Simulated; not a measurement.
Worked example: self-consistent single point of K2SnHgTe4 (P1, 8 atoms in the cell) in the unnamed code.

Computed with PBE0, default PAW files made with PBE (plane waves; the unnamed code).

```yaml
crystal:
  lattice:
    - [-4.39353, 4.39353, 3.73584]
    - [4.39353, -4.39353, 3.73584]
    - [4.39353, 4.39353, -3.73584]
  atoms:
    - { symbol: K, position: [0.50495, 0.99755, 0.50455] }
    - { symbol: K, position: [0.00379, 0.49909, 0.49562] }
    - { symbol: Sn, position: [0.99213, 0.99425, 0.99957] }
    - { symbol: Hg, position: [0.50223, 0.50021, 0.99575] }
    - { symbol: Te, position: [0.58327, 0.93852, 0.01738] }
    - { symbol: Te, position: [0.05864, 0.05000, 0.65313] }
    - { symbol: Te, position: [0.91617, 0.58018, 0.98071] }
    - { symbol: Te, position: [0.43882, 0.44021, 0.35328] }
```

Reference input (self-consistent single point, DFT, HSE06, plane waves, default PAW files made with PBE): basis.ecutwfc = 420 eV; kpoints.mp_grid.grid = 2 2 2; hamiltonian.xc = hse06; hamiltonian.pseudopotentials = {kind: paw} (the program's default PAW files); scf.occupations.method = fixed. This run's input differs from it in these lines:

Unnamed-code input:
```diff
@@ -20,3 +20,3 @@
 hamiltonian:
-  xc: hse06
+  xc: pbe0
   pseudopotentials: { kind: paw }
```

Output, abridged:

```
   [... inner SCF lines left out ...]
SCF 1 stopped early in 5 iterations: F = -50837.410439 eV  dr2 = 6.67e-6
Functional: x = 0.75 pbe(κ = 0.804, μ = 0.2195149727645171) + 0.25 exact, c = pbe(β = 0.06672455060314922)
Exchange kernel: α = 0.2500, full range, Wigner–Seitz truncation, v(0) = 6051.4057 eV·Å³, q-mesh 2×2×2, nearest image of the exchange supercell L = 14.50 Å, …
SCF 2 stopped early in 7 iterations: F = -50858.244605 eV  dr2 = 6.77e-6
hybrid outer 1: dexx = +4.437e-2 eV, tail = 2.78e-4 eV
Exchange kernel: α = 0.2500, full range, Wigner–Seitz truncation, v(0) = 6051.4057 eV·Å³, q-mesh 2×2×2, nearest image of the exchange supercell L = 14.50 Å, …
SCF 3 converged in 5 iterations: F = -50858.244938 eV  dr2 = 2.30e-9
hybrid outer 2: dexx = +2.486e-6 eV, tail = 6.81e-8 eV, Δε = 2.51e-3 eV (about 7.39e-5 eV left of the loop's levels), ΔF = 4.62e-3 eV/Å (tail 7.31e-4)
solve of the band table under the exchange operator …
hybrid SCF converged: 2 outer / 12 inner (+5 warm-up), last move |dexx| = 2.49e-6 eV, tail = 6.81e-8 eV
Stability not checked (fock_operator)
Free energy (F): -50858.244939 eV
Frozen-core exchange: fock
Internal energy: -50858.244939 eV  (E = F + TS)
E sigma→0 (E₀):  -50858.244939 eV
Fermi energy:    5.507071 eV
--- Forces (eV/Å), atoms counted from 1 ---
   [... lines left out ...]
  atom   8  Te    -0.50653019    -0.45950309    -0.74465347
--- Stress (GPa, compression-positive) ---
       -0.773155      -0.452569      -0.430294
       -0.452569      -0.372998      -0.971637
       -0.430294      -0.971637      -1.313185
  P = ⅓ Tr σ = -0.8198 GPa (-8.198 kbar)
  The stress holds the Pulay correction. Without it, at fixed plane waves, as pw.x and ABINIT print it: P = -0.8527 GPa
```

The run converged, with 17 iterations in all over 3 SCF loops. Against the reference run the pressure moves little (-0.73 to -0.82 GPa), the largest force goes from 0.982 to 1.011 eV/Å and the gap on the mesh goes from 1.015 to 1.668 eV.

The starting cell comes from a database of computed structures (which also holds hypothetical and non-ambient phases and stackings), without a prior relaxation at this level. Its atoms were displaced at random from the sites of space group no. 121. Spin-orbit coupling is off. Forces in this geometry exceed 1 eV/Å. The unnamed code's pressure includes its estimate of the finite-basis (Pulay) stress.

Cost on one core of a shared machine: roughly 5 min.
